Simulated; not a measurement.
Data:

```
AlP
1.0
    0.04684     2.73931     2.73931
    2.78615     0.00000     2.78615
    2.73931     2.73931     0.04684
P Al
1 1
Direct
  0.24754   0.25246   0.24754
  0.00246   0.99754   0.00246
```

No spin polarisation.

Level of theory: r2SCAN (PAW, no spin-orbit coupling). Settings: 10×10×10 k-points, 0.05 eV Fermi–Dirac smearing.

Problem. Predict the smallest direct gap and pressure.

Solution. 
* **Smallest direct gap**: 3.66 eV
* **Pressure (mean of the normal stresses, compression positive)**: 0.02 GPa

The cells carry an imposed strain or load. Stability against distortions was not tested. The cell was made from AlP in the zinc blende structure (space group F-43m, No. 216) by this change: tensor shear ε_xz = +1.71 %.
